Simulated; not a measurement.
# Stacking variants in Bi2Te2Se

Start from Bi2Te2Se (space group R-3m, No. 166; a = 4.3037 Å, c = 30.8426 Å (hexagonal axes); relaxed with r2SCAN+rVV10 from a computed database's cell, its experimental status unchecked).

Each stacking is relaxed in cell and atoms within its starting symmetry, which keeps the layers from sliding; a/√3 is a third of the long diagonal of a hexagonal layer's cell, and shifts in brackets are in units of the in-plane vectors.

Levels (PAW): r2SCAN+rVV10 (500 eV, scalar-relativistic without spin-orbit coupling); HSE06 (420 eV, spin-orbit coupling left out).

Band gaps by level, all at the geometries relaxed with r2SCAN+rVV10:

| case | r2SCAN+rVV10 | HSE06 |
|---|---|---|
| base (layers shifted by a/√3 the other way, Te above hollows of the next layer) | 0.51 eV | 0.68 eV |
| one layer a cell, next layer not shifted, start P-3m1 | 0.66 eV | 0.83 eV |
| one layer a cell, next layer shifted by a/√3 one way, start R-3m (Te directly above Te across the gap between layers, held there by symmetry) | 0.88 eV | 1.08 eV |

Single points use the geometry relaxed with r2SCAN+rVV10. HSE06 was sampled on its mesh, a few special points and the semilocal edge points, so its gap is an upper bound. With Bi and Te present, leaving out spin-orbit coupling changes the band edges: in bulk Bi2Te2Se, a topological insulator, the coupling inverts them at Γ, so these gaps aren't to be set against measured ones. Whether these cells are dynamically stable was not tested.
